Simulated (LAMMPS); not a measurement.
LAMMPS 22 Jul 2025 runs on several systems. Levels: (1) classical MD, COMB3 (ffield.comb3); (2) classical MD, analytic bond-order potential (GaAs.bop.table); (3) classical MD, EAM (Finnis-Sinclair form) (Fe_mm.eam.fs); (4) classical MD, SNAP (Mo_Zuo_JPCA2020.snapcoeff). Common settings: task = MD, nve, shape (slab and sphere leave vacuum in the box) = bulk, temperature = 800 K, neighbor skin = 2 Å, neigh_modify = every 1 delay 0 check yes, thermo = 100, newton = on (default), atom_modify sort (bins of 2 Å where set) = 1000 (default), comm_style = brick (default).

It runs on a single node (Arm Neoverse V2, 96 cores on 1 socket, no SMT, 1 L3 cache group).

Each time is the median wall time of two to five repeats, run one at a time on the otherwise empty machine; start-up is included. Unless noted, each process is bound to its own block of adjacent cores. The build: PyPI wheel: MPICH, OPENMP and OPT packages; another build can shift the numbers. Scratch files lie in a memory file system. A preparatory run goes ahead and isn't timed.

| job | system | level | potential | replicate | steps | timestep | qeq_every | on 4 cores | wall time | to run on 32 cores as |
|---|---|---|---|---|---|---|---|---|---|---|
| A | TiO2, 6000 atoms | (1) | COMB3, ffield.comb3 lib.comb3 | 10×10×10 | 60 | 0.5 fs | 10 | 4 ranks | 25 s | 32 ranks |
| B | GaAs, 21952 atoms | (2) | analytic bond-order potential, GaAs.bop.table | 14×14×14 | 150 | 1 fs | not set | 4 ranks | 3.3 s | 32 ranks |
| C | Fe, 128000 atoms | (3) | EAM (Finnis-Sinclair form), Fe_mm.eam.fs | 40×40×40 | 800 | 2 fs | not set | 4 ranks | 34 s | 32 ranks |
| D | Mo, 5488 atoms | (4) | SNAP, Mo_Zuo_JPCA2020.snapcoeff Mo_Zuo_JPCA2020.snapparam | 14×14×14 | 100 | 1 fs | not set | 4 ranks | 7.7 s | 32 ranks |

Problem. Rank these jobs by parallel efficiency on 32 cores. (Efficiency counted from 4 cores.)

Solution. Best first: C (90 %, 4.7 s), D (76 %, 1.3 s), A (70 %, 4.4 s), B (55 %, 0.76 s).
